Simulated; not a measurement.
Take a 21-atom supercell of ZnInGaO4 (space group R3m, No. 160; a = 3.315 Å, c = 25.751 Å (hexagonal axes)) at its relaxed geometry as the base. This is an ordered model with Ga and Zn in separate layers; in the real crystal they share their sites at random.

Computed with PBEsol, no SOC.

For the base:

The pressure is 0.0 GPa, the mean distance from the defect site to its nearest host atoms is 219 pm and the gap of the supercell is 1.17 eV.

The change: one In atom is replaced by Sc, atoms relaxed at fixed cell, starting from a slightly rattled geometry.

Tabulated Pauling electronegativity and covalent radius: In 1.78, 1.42 Å; Sc 1.36, 1.70 Å.

### Question
How does this affect the pressure, largest displacement of a host atom from its site in the perfect cell, mean distance from the defect site to its nearest host atoms and gap of the supercell?

### Answer
The pressure goes from zero to -1.9 GPa; the largest displacement of a host atom from its site in the perfect cell amounts to 0.06 Å; the mean distance from the defect site to its nearest host atoms shrinks by 5 pm, from 219 pm to 214 pm; the gap of the supercell grows by 0.44 eV, from 1.17 eV to 1.61 eV.

The cell is small, so the values are those of an ordered compound at a high defect concentration; dilute-limit values will differ. The defect cell was run spin-polarised and ends with 0.0 μB, as expected for Sc³⁺, which has no d electrons.
